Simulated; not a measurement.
Start of a relaxation of wurtzite ZnO strained to cubic CsPbI3 (strained as in a stack):

```yaml
crystal:
  lattice:
    - [3.41560, 0.00000, 0.00000]
    - [-1.70780, 2.95800, 0.00000]
    - [0.00000, 0.00000, 5.18395]
  atoms:
    - { symbol: Zn, position: [0.66667, 0.33333, 0.49846] }
    - { symbol: Zn, position: [0.33333, 0.66667, 0.99846] }
    - { symbol: O, position: [0.66667, 0.33333, 0.87754] }
    - { symbol: O, position: [0.33333, 0.66667, 0.37754] }
```

Level of theory: PBE (plane waves to 420 eV, PAW). Spin–orbit coupling is left out. Its k-point mesh 9×9×5, Fermi–Dirac width 0.01 eV.

Held fixed: cell quantities a, b, gamma; free forces relaxed under 0.02 eV/Å.

**Question.** What does it relax into, and how much energy is released?

**Answer.** The energy falls by 0.035 eV, and the end has space group P6_3mc, which the start had and the run cannot lower.

```yaml
crystal:
  lattice:
    - [3.41560, 0.00000, 0.00000]
    - [-1.70780, 2.95800, 0.00000]
    - [0.00000, 0.00000, 5.07664]
  atoms:
    - { symbol: Zn, position: [0.66667, 0.33333, 0.48854] }
    - { symbol: Zn, position: [0.33333, 0.66667, 0.98854] }
    - { symbol: O, position: [0.66667, 0.33333, 0.88746] }
    - { symbol: O, position: [0.33333, 0.66667, 0.38746] }
```
